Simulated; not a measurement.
Start from NaF in the rock salt structure (space group Fm-3m, No. 225; a = 4.701 Å). Axes: x, y, z lie along the cube axes.

Calculations: PBE (plane waves to 420 eV, PAW, spin-orbit coupling left out).

Strains are applied to the cell and any free atomic positions relax; under biaxial strain the out-of-plane vector relaxes too.

One change was made to it. Results:

```json
[
 {"quantity": "pressure (mean of the normal stresses, compression positive)", "base": "0.0 kbar", "after": "11.2 kbar"},
 {"quantity": "shortest interatomic distance", "base": "4.442 bohr", "after": "4.375 bohr"},
 {"quantity": "band gap", "base": "6.09 eV", "after": "6.20 eV"}
]
```

Name the change that was made.
(A) biaxial strain −1.50 %, plane normal [001], relaxed out of plane
(B) biaxial strain +1.50 %, plane normal [001], relaxed out of plane
(C) biaxial strain +1.00 %, plane normal [001], relaxed out of plane
(D) biaxial strain −0.50 %, plane normal [001], relaxed out of plane

A, biaxial strain −1.50 %, plane normal [001], relaxed out of plane. For comparison, the band gap in the other runs: biaxial strain +1.00 %, plane normal [001], relaxed out of plane gives 6.01 eV; biaxial strain −0.50 %, plane normal [001], relaxed out of plane gives 6.13 eV; biaxial strain +1.50 %, plane normal [001], relaxed out of plane gives 5.97 eV.

No phonon test of stability was made.

The program is a first-principles code.
